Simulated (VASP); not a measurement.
## GaN: band gap against strain

GaN (wurtzite, P6_3mc, 11.359 Å³/atom and stress up to 0.25 GPa in the relaxed cell, c along z) under a strain ε along a direction in the basal plane (axis x), the other axes held. PBEsol in VASP (plane waves, PAW), 600 eV, 12×12×6 Γ-centred mesh, Gaussian smearing 0.05 eV; ions are relaxed, or left where forces stay under 0.02 eV/Å, within the symmetry of each cell. Gaps are the smallest on the run's k-mesh, which can miss an edge that lies off it, without spin-orbit coupling; in all rows the valence edge lies at Γ and the conduction edge at Γ.

Here s stands for strain and Eg for gap.

```
strain (%)  gap (eV)
----------  --------
-3.00              ?
-1.50          1.927
-1.00          1.921
-0.50          1.913
0.00           1.906
```

Q: Using a straight line, estimate the missing Eg at s = -3.00 from the other rows, showing the fit.

A: Means: s -0.75000, Eg 1.9167. About the means, the sum of products is -0.017750 and the sum of squares of s is 1.2500; the slope is their ratio. Least squares gives Eg = 1.9061 - 0.01420·s. Residuals (row less fit): -0.0004, 0.0007, -0.0002, -0.0001; standard error 0.0006 (degrees of freedom: 2). Over these rows the gap moves by -1.42 ± 0.05 eV per unit strain. At the withheld row, Eg = 1.9061 - 0.01420 × (-3.0) = 1.9487 eV. The calculation gives 1.935 eV, 0.0137 eV below the prediction (47.2 % of the range of Eg over the table's rows with this value filled in). The row lies outside the fitted rows, so this is an extrapolation. The scatter of the fitted rows lies at the last printed digit.

A polynomial of degree 2 through the 6 other runs of the series gives 1.936 there, so most of the miss is curvature that the fit leaves out. Rows are the converged runs of the series near zero and its far end; series whose fitted rows scatter by over a few per cent of the range, as at a crossing or softening among them, aren't shown in this form, nor equations of state whose B0' disagrees with the runs' pressures. Most that stay on the fit to the last digits aren't either.
